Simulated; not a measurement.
Effect of Ag vacancy on AgCl

The reference is a 16-atom supercell of AgCl in the rock salt structure (space group Fm-3m, No. 225; a = 5.448 Å) at its relaxed geometry.

Now apply this change: a neutral Ag vacancy, atoms relaxed at fixed cell, starting from a slightly rattled geometry.

Computed with plane-wave PAW DFT at the PBEsol level (unnamed code 420 eV), no spin-orbit coupling, earlier PAW set. k-mesh 4×4×4 (Γ-centred); smearing 0.01 eV (Fermi–Dirac).

| quantity | base | changed | shift |
|---|---|---|---|
| pressure | 0.0 GPa | -1.6 GPa | -1.6 GPa |
| mean distance from the defect site to its nearest host atoms | 2.72 Å | 2.75 Å | +0.03 Å |

The magnetic state is the one reached from the starting moments; the real material's order can differ, and small cells can't hold many antiferromagnetic ones. The cell is small, so the values are those of an ordered compound at a high defect concentration; dilute-limit values will differ. A case with no gap was solved on a k-mesh chosen for an insulator, which is coarse for it. Seeded moments were not kept for Ag vacancy. No Hubbard U is applied, and correlation can decide whether such a compound is a metal. The defect cell is spin-polarised and ends with 0.0 μB.
